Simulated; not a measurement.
The reference is NbAgO₃ in the cubic perovskite structure (space group Pm-3m, No. 221; a = 3.950 Å; a cell from a computed database, its experimental status unchecked).

All numbers come from PBEsol/PAW, no spin-orbit coupling.

Before the change:

The band gap is 1.40 eV and the pressure comes out as -0.01 GPa.

One thing is altered: every lattice vector is shortened by 5.83 %, atoms relaxed at fixed cell.

**Question.** Estimate the effect on the band gap.

**Answer.** The band gap increases by 0.17 eV (1.40 eV → 1.57 eV).

**Question.** How does this affect the energy relative to the base?

**Answer.** The energy grows by 0.303 eV/atom.

**Question.** Predict the new pressure.

**Answer.** The pressure goes up by 56.232 GPa, from -0.01 GPa to 56.23 GPa.

The cells carry an imposed strain or load. Whether these cells are dynamically stable was not tested. Many cubic perovskites are stable only at high temperature; tilts and polar distortions were not tested.
